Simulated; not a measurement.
Start of a relaxation of tetragonal HfO2 with Ti, 48 sites, prepared with a machine-learned potential:

```
CELL_PARAMETERS angstrom
      7.20873     7.20873     0.00000
     -7.20873     7.20873     0.00000
      0.00000     0.00000     5.26406
ATOMIC_POSITIONS crystal
  Ti 0.25000 0.50000 0.50000
  Hf 0.49744 0.74744 0.50551
  Hf 0.25000 0.00000 0.50000
  Hf 0.49744 0.25256 0.49449
  Hf 0.75000 0.50000 0.50000
  Hf 0.00256 0.74744 0.49449
  Hf 0.75000 0.00000 0.50000
  Hf 0.00256 0.25256 0.50551
  Hf 0.99934 0.50000 0.00000
  Hf 0.25000 0.75066 0.00000
  Hf 0.00093 0.00000 0.00000
  Hf 0.25000 0.24934 0.00000
  Hf 0.50066 0.50000 0.00000
  Hf 0.75000 0.74907 0.00000
  Hf 0.49907 0.00000 0.00000
  Hf 0.75000 0.25093 0.00000
  O  0.13417 0.38417 0.32602
  O  0.36583 0.61583 0.32602
  O  0.12452 0.87872 0.30804
  O  0.37548 0.12128 0.30804
  O  0.62872 0.37452 0.30804
  O  0.87128 0.62548 0.30804
  O  0.62391 0.87391 0.31519
  O  0.87609 0.12609 0.31519
  O  0.11596 0.36596 0.82378
  O  0.38404 0.63404 0.82378
  O  0.12358 0.87017 0.80693
  O  0.37642 0.12983 0.80693
  O  0.62017 0.37358 0.80693
  O  0.87983 0.62642 0.80693
  O  0.62502 0.87502 0.81337
  O  0.87498 0.12498 0.81337
  O  0.11596 0.63404 0.17622
  O  0.37642 0.87017 0.19307
  O  0.12358 0.12983 0.19307
  O  0.38404 0.36596 0.17622
  O  0.62017 0.62642 0.19307
  O  0.87498 0.87502 0.18663
  O  0.62502 0.12498 0.18663
  O  0.87983 0.37358 0.19307
  O  0.13417 0.61583 0.67398
  O  0.37548 0.87872 0.69196
  O  0.12452 0.12128 0.69196
  O  0.36583 0.38417 0.67398
  O  0.62872 0.62548 0.69196
  O  0.87609 0.87391 0.68481
  O  0.62391 0.12609 0.68481
  O  0.87128 0.37452 0.69196
```

All values below come from PBE (plane waves to 420 eV, PAW). Scalar-relativistic, without spin–orbit coupling; the runs are not spin-polarised. Its k-point mesh 2×2×4, Fermi–Dirac width 0.01 eV.

Held fixed: nothing of the cell; free forces relaxed under 0.03 eV/Å.

**Question.** What does it relax into, and how much energy is released?

**Answer.** The energy falls by 0.082 eV, and the end has space group P-42m, which the start had and the run cannot lower.

```
CELL_PARAMETERS angstrom
      7.19184     7.19184     0.00000
     -7.19184     7.19184     0.00000
      0.00000     0.00000     5.24882
ATOMIC_POSITIONS crystal
  Ti 0.25000 0.50000 0.50000
  Hf 0.49840 0.74840 0.50579
  Hf 0.25000 0.00000 0.50000
  Hf 0.49840 0.25160 0.49421
  Hf 0.75000 0.50000 0.50000
  Hf 0.00160 0.74840 0.49421
  Hf 0.75000 0.00000 0.50000
  Hf 0.00160 0.25160 0.50579
  Hf 0.99938 0.50000 0.00000
  Hf 0.25000 0.75062 0.00000
  Hf 0.00081 0.00000 0.00000
  Hf 0.25000 0.24938 0.00000
  Hf 0.50062 0.50000 0.00000
  Hf 0.75000 0.74919 0.00000
  Hf 0.49919 0.00000 0.00000
  Hf 0.75000 0.25081 0.00000
  O  0.13533 0.38533 0.32297
  O  0.36467 0.61467 0.32297
  O  0.12550 0.88065 0.30065
  O  0.37450 0.11935 0.30065
  O  0.63065 0.37550 0.30065
  O  0.86935 0.62450 0.30065
  O  0.62564 0.87564 0.30773
  O  0.87436 0.12436 0.30773
  O  0.11375 0.36375 0.81966
  O  0.38625 0.63625 0.81966
  O  0.12127 0.86737 0.79957
  O  0.37873 0.13263 0.79957
  O  0.61737 0.37127 0.79957
  O  0.88263 0.62873 0.79957
  O  0.62238 0.87238 0.80747
  O  0.87762 0.12762 0.80747
  O  0.11375 0.63625 0.18034
  O  0.37873 0.86737 0.20043
  O  0.12127 0.13263 0.20043
  O  0.38625 0.36375 0.18034
  O  0.61737 0.62873 0.20043
  O  0.87762 0.87238 0.19253
  O  0.62238 0.12762 0.19253
  O  0.88263 0.37127 0.20043
  O  0.13533 0.61467 0.67703
  O  0.37450 0.88065 0.69935
  O  0.12550 0.11935 0.69935
  O  0.36467 0.38533 0.67703
  O  0.63065 0.62450 0.69935
  O  0.87436 0.87564 0.69227
  O  0.62564 0.12436 0.69227
  O  0.86935 0.37550 0.69935
```
